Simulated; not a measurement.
Worked example: zone-centre phonon calculation of SnSeS (P3m1, 3 atoms in the cell).

Method: LDA (PW92), default PAW files made with PBE (plane waves).

```
CELL_PARAMETERS angstrom
      3.77900     0.00000     0.00000
     -1.88950     3.27271     0.00000
      0.00000     0.00000     6.39585
ATOMIC_POSITIONS crystal
  Sn 0.33333 0.66667 0.00765
  Se 0.00000 0.00000 0.75771
  S  0.66667 0.33333 0.23464
```

Reference input (self-consistent single point, DFT, LDA (PW92), plane waves, default PAW files made with PBE): basis.ecutwfc = 420 eV; kpoints.mp_grid.grid = 8 8 4; hamiltonian.xc = lda; hamiltonian.pseudopotentials = {kind: paw} (the program's default PAW files); scf.occupations.method = fixed. This run's input differs from it in these lines:

```diff
@@ -18,6 +18,7 @@
   occupations: { method: fixed }
-output:
-  forces: true
-  eigenvalues: true
-  stress: true
+  convergence: { dr2_threshold: 1.0e-11 eV }
+phonons:
+  method: dfpt
+  dielectric: true
+  rigid_motions: translations
```

Output (repeated stretches shortened):

```
SCF iter   1: F=—  HF=-12133.310617 eV  |F-HF|=—  |Δ(HF+E_count)|=         —  Δρ=6.54e-3  dr2=3.86e-2  ethr=1.77e-3  ⟨swp⟩=5.0  Hψ=7013  notcnv=0  defer=150
all-band conjugate gradients solve this SCF's bands
preconditioner: auto → Resta (q_TF=auto, 2.393 Å⁻¹)
SCF iter   2: F=—  HF=-12133.299279 eV  |F-HF|=—  |Δ(HF+E_count)|=   1.13e-2  Δρ=2.81e-3  dr2=3.58e-3  ethr=1.07e-4  ⟨swp⟩=2.0  Hψ=2500  notcnv=0  defer=156
   [... lines left out ...]
SCF iter   8: F=—  HF=-12133.298124 eV  |F-HF|=—  |Δ(HF+E_count)|=   2.33e-8  Δρ=2.02e-6  dr2=4.24e-9  ethr=2.13e-10  ⟨swp⟩=2.0  Hψ=2161  notcnv=0
SCF iter   9: F=—  HF=-12133.298124 eV  |F-HF|=—  |Δ(HF+E_count)|=   3.69e-9  Δρ=4.12e-7  dr2=1.81e-10  ethr=1.18e-11  ⟨swp⟩=2.1  Hψ=2095  notcnv=0
SCF iter  10: F=—  HF=-12133.298124 eV  |F-HF|=—  |Δ(HF+E_count)|=  1.78e-10  Δρ=1.09e-7  dr2=1.17e-11  ethr=1.00e-12  ⟨swp⟩=2.9  Hψ=3271  notcnv=0
SCF iter  11: F=-12133.298124 eV  HF=-12133.298124 eV  |F-HF|=1.82e-12  |Δ(HF+E_count)|=  3.64e-12  Δρ=3.73e-8  dr2=1.11e-12  ethr=1.00e-12  ⟨swp⟩=6.9  Hψ=8602  notcnv=0
SCF 1 converged in 11 iterations: F = -12133.298124 eV  dr2 = 1.11e-12
DFPT response loops at Γ: preconditioner auto → Resta (q_TF=auto, 2.393 Å⁻¹)  ε∞=8.6 (no band partly filled) …
── the response to a field inside a basis, on 14×14×8 k-points: an SCF that follows is theirs, and a resumed run solves both again ──
Crystal: 3 atoms, lattice volume = 79.101 Å³
Bands: 19, of which v1, the nominal top of the filled ones, is band 18 counted from 1 (17 counted from 0)
k-points: 420 of 1568 (irreducible under 2 space group operations, time reversal used)
Initial density: handed on by an earlier stage of this run
   [... lines left out ...]
WARN: field response: ε∞ stands inside a basis, on 14×14×8 points …
Free energy (F): -12133.298124 eV
Fermi energy:    5.977891 eV
   [... lines left out ...]
        173.24      1             8.7250
        208.64      1             0.0748
        240.19      1            10.9481
        299.20      1             1.0374
  optical modes at Γ + LO–TO along q̂ = [0.0000, 0.0000, 1.0000]:
      ω (cm⁻¹)  modes    IR ((D/Å)²/amu)
        129.94      2             4.8948
        173.24      2            17.4500
        209.35      1             0.0618
        306.78      1             1.0504
```

The run took 18 SCF iterations in all, over two SCFs: 11 for the ground state and the rest for the field response on its denser k-point mesh.

Summary of the result:
Free energy E − TS (on the zero of these files): -12133.2981 eV
Top of the valence band (on the code's own zero): 5.98 eV
Gap on the k-point mesh: 0.82 eV
Zone-centre frequencies (cm⁻¹; negative means imaginary): 0, 0, 0, 130, 130, 173, 173, 209, 299
ε∞ from the field response on 14×14×8 k-points, with an error estimated by the program at about 0.03 (xx, yy, zz): 10.1, 10.1, 6.13
Born charges at this mesh (mean of the diagonal, e): Sn 3.84, Se -1.89, S -1.95

The starting cell comes from a database of computed structures (which also holds hypothetical and non-ambient phases and stackings), without a prior relaxation at this level. Its lattice was rescaled by up to half a per cent. The frequencies listed for the zone centre hold no LO-TO term.

Cost on one core of a shared machine: roughly 4 min.

Keys are those of the program.
